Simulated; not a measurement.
Terminations of the (110) surface of germanium, measured from the surface 'H on every dangling bond'. Atoms come from or go to: B: alpha boron, Cl: ½ Cl2(g), Ga: alpha gallium, Ge: germanium, H: ½ H2(g), N: ½ N2(g), P: black phosphorus, Si: silicon. ΔE is the energy of forming the row's surface from that one (negative: more stable at these reservoirs); the vacuum level's shift is aligned on the shared bottom. No zero-point or thermal terms. These are constructed structures in small cells; real faces may alloy, dewet or reconstruct in larger ones, and not all known structures of the face are among them. Slabs of about 15 Å, Fermi-Dirac smearing of 0.025 eV. Bottom of the slabs: built like the top, H on every dangling bond, free. Relaxed from the named starts with such symmetry as they have, on meshes of like density; energies extrapolated to zero smearing; spin only where a row says so; no spin-orbit coupling, no U. Brackets mark spin-polarised runs, whose order is one that fits the cell. Where a second, spin-polarised start was run, the lower counts. A dash marks a value that is undefined for that row (no clear gap, or no work function of a gapped slab) or was not read reliably on its mesh.

Level of theory: PBE (plane waves to 420 eV, PAW).

| surface | atoms added per 1x1 | ΔE per 1x1 (eV) | shift of the vacuum level (eV) | work function (eV) |
|---|---|---|---|---|
| Si on all surface atoms, H on every dangling bond | -2 Ge, +2 Si | -0.19 | -0.03 | – |
| Si on one of 2 atoms under the surface, H on every dangling bond | -1 Ge, +1 Si | 0.06 | 0.01 | – |
| H on 1 of 2 dangling bonds, none on a one-bond Ge at depth 0.0 Å [spin, 0.6 μB a cell] | -1 H | (withheld) | 0.28 | 4.59 |
| NH2 on every dangling bond | +2 H, +2 N | (withheld) | -1.04 | – |
| B on one of 2 surface atoms (three bonds, no cap there), Cl on every dangling bond elsewhere | +1 B, +1 Cl, -1 Ge, -2 H | 0.31 | 1.65 | 5.90 |
| Si on the surface atoms and those under them, H on every dangling bond | -4 Ge, +4 Si | -0.11 | 0.01 | – |
| H on every dangling bond | none | 0.00 | 0.00 | – |
| P on one of 2 surface atoms, no caps [spin, 0.7 μB a cell] | -1 Ge, -2 H, +1 P | 0.70 | 0.56 | 4.92 |
| Ga on one of 2 atoms of the third shell, H on every dangling bond [spin start, no net moment] | +1 Ga, -1 Ge | (withheld) | 0.34 | 5.03 |
| P on one of 2 surface atoms (three bonds, no cap there), H on every dangling bond elsewhere | -1 Ge, -1 H, +1 P | (withheld) | 0.37 | – |
| Cl on 1 of 2 dangling bonds, none on a one-bond Ge at depth 0.0 Å [spin, 0.4 μB a cell] | +1 Cl, -2 H | -0.82 | 1.32 | 5.63 |
| B on one of 2 atoms under the surface, Cl on every dangling bond (like top atoms buckled by 0.5 Å) [spin start, no net moment] | +1 B, +2 Cl, -1 Ge, -2 H | -1.23 | 1.99 | 6.59 |

Task: Some entries are withheld; supply them.

Result: 
- H on 1 of 2 dangling bonds, none on a one-bond Ge at depth 0.0 Å [spin, 0.6 μB a cell], ΔE per 1x1 (eV): 0.71
- NH2 on every dangling bond, ΔE per 1x1 (eV): -1.57
- Ga on one of 2 atoms of the third shell, H on every dangling bond [spin start, no net moment], ΔE per 1x1 (eV): 0.36
- P on one of 2 surface atoms (three bonds, no cap there), H on every dangling bond elsewhere, ΔE per 1x1 (eV): -0.01
